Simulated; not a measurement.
SiH3 on the 1x1 (0001) surface of hcp Ru, one in a 2x2 cell, started at the site 'hollow Ru-Ru-Ru over Ru at depth 2.1 Å'

Level of theory: PBE (plane waves to 420 eV, PAW).

Model: 20-atom slab, 6.3 Å thick at the start under the adsorbate (thin: gaps and levels are the slab's own), 6x6x1 mesh, Fermi-Dirac 0.1 eV, dipole correction, 8 atoms held, the rest relaxed; start symmetry kept, larger cells not searched; no spin, no spin-orbit, no U, no dispersion correction. At the end Si is bonded to 3 Ru, and each H sits almost on top of one of these Ru atoms, with the Si-H bonds stretched to 1.69 Å: this is a strongly activated SiH3, not an intact silyl group pointing away from the surface. In PBE it is, or lies within 0.03 eV of, the lowest of the starts that converged.

```
Item                                                                                                                      Result
--------------------------------------------------------------------------------------  ----------------------------------------
adsorption energy against SiH4(g) − ½ H2(g)                                                                             -1.57 eV
work function of the top face                                                                                            4.76 eV
change of the work function                                                                                             -0.23 eV
change of the step from the bottom to the top vacuum level, against the clean slab                                      -0.24 eV
energy released by relaxation                                                                                            0.81 eV
height of the binding atom over the mean of the host atoms within 0.3 Å of the top one                                   1.879 Å
nearest host atoms of the binding atom                                                  Ru at 2.46 Å, Ru at 2.46 Å, Ru at 2.46 Å
largest move of a host atom                                                                                               0.05 Å
cost                                                                                                     roughly 13 core-minutes
```

A negative adsorption energy means that the adsorbate is more stable on the surface than in its reference.
